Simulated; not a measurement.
## Point defect Mo on the Se site (Mo_Se) in monolayer 1H MoSe2

Method: PBE, PAW (plane waves to 420 eV). Cell: 48 sites, 4×4×1 repeats of a cell of 3 atoms; final energies on a 3×3×1 Γ-centred mesh. Site at the start: the Se site. These values are not converged in cell size to better than tenths of an eV.  Spin–orbit coupling is left out. Each state is the lowest found from its start.

Formation energies E_f are those of the neutral cell. Chemical conditions: Mo-rich (Δμ(Mo) = 0.00 eV, Δμ(Se) = -1.02 eV; only phases computed here count, gases as isolated molecules at 0 K); Se-rich (Δμ(Mo) = -2.05 eV, Δμ(Se) = 0.00 eV; only phases computed here count, gases as isolated molecules at 0 K). Reference phases: Mo: bcc Mo, Se: trigonal Se.

| charge | moment (μB) | point group | largest move off a lattice site (Å) | E_f, Mo-rich (eV) | E_f, Se-rich (eV) | above the lowest spin state (eV) |
|---|---|---|---|---|---|---|
| 0 | 2.0 | – | 0.20 | 4.03 | 7.11 | 0.00 |
| 0 | not spin-polarised | C3v | 0.22 | 4.48 | 7.55 | about 0.4 |

Point groups are those of the whole cell at tolerances of 0.03 and 0.1 Å ("near" where only the looser one holds); none is given for unsettled states.

All states together cost about 13 core-hours (a rough figure).
